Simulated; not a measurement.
Start from MoSi$_{2}$ (space group I4/mmm, No. 139; relaxed with 0.1 eV smearing).

```
CELL_PARAMETERS angstrom
     -1.60839     1.60839     3.93729
      1.60839    -1.60839     3.93729
      1.60839     1.60839    -3.93729
ATOMIC_POSITIONS crystal
  Si 0.66492 0.66492 0.00000
  Si 0.33508 0.33508 0.00000
  Mo 0.00000 0.00000 0.00000
```

Cartesian axes are those of the cell as printed.

Computed with PBE (plane waves to 420 eV, PAW, no spin-orbit coupling).

For the base:

| Item | Result |
|---|---|
| Band gap | zero |
| Pressure | 0.0 GPa |

The change: uniaxial strain ε_xx = +1.00 %, all other strain components held at zero, atoms relaxed at fixed cell.

**Question.** What does the calculation give for the band gap, energy relative to the base and pressure after the change?

**Answer.** The band gap stays zero; the energy goes up by 1.6 meV/atom; the pressure (mean of the normal stresses, compression positive) goes from zero to -1.9 GPa.

Whether these cells are dynamically stable was not tested. All final runs are without spin polarisation.

The program is a first-principles code.
